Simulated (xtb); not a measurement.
xtb 6.7.1, GFN1-xTB: [CH2]O[Si](C=C)(OC)OC, charge 0, multiplicity 2, 20 atoms. The geometry is a generated start, not checked to be a minimum at this level.

```json
{
 "method": "GFN1-xTB",
 "--acc": "1 (default)",
 "--etemp (K)": "300 (default)",
 "detailed input (--input)": "none: ANC optimiser, Lindh (1995) Hessian, microcycle=20, maxdispl=1.0, hlow=0.01 (default)",
 "basis_functions": "64",
 "valence_electrons": "53"
}
```

```xyz
20

C      0.4503    -2.2645    -1.6943
O      0.7732    -1.1037    -1.0999
Si     0.0253    -0.1460    -0.0106
C      1.3662     1.0883     0.4748
C      2.6563     0.8175     0.6060
O     -0.5212    -1.1062     1.1760
C     -1.3116    -0.7639     2.2817
O     -1.3144     0.5996    -0.5806
C     -1.4306     1.5514    -1.6044
H      1.2233    -2.7069    -2.2935
H     -0.4048    -2.8180    -1.3594
H      1.0362     2.1001     0.6824
H      3.3769     1.5652     0.8999
H      3.0429    -0.1691     0.4115
H     -1.6586    -1.6908     2.7405
H     -2.1678    -0.1628     1.9743
H     -0.7213    -0.1996     3.0086
H     -2.3938     1.4008    -2.0953
H     -0.6298     1.4502    -2.3401
H     -1.3967     2.5583    -1.1776
```

Charge 0 and multiplicity 2 are set for this test and not shown to be the ground state. GFN-xTB has no spin term: --uhf 1 sets the occupations alone.

The structure is relaxed from this start with --opt LEVEL for the levels crude, sloppy, loose, lax, normal, tight, vtight, extreme, once each. Up to the end of the extreme run atoms move by at most 1.1 Å along an axis.

Task: Choose the cheapest level whose final energy lies within 20 meV of that of extreme.

Result: sloppy: 16 cycles against 102, ending 12 meV above.

```csv
level,cycles,energy above the extreme run (meV),gradient norm (eV/Å)
crude,11,33,0.47
sloppy,16,12,0.20
loose,16,12,0.20
lax,20,9.9,0.12
normal,43,4.2,0.030
tight,80,0.21,0.0083
vtight,94,0.011,0.0036
extreme,102,—,0.0016
```
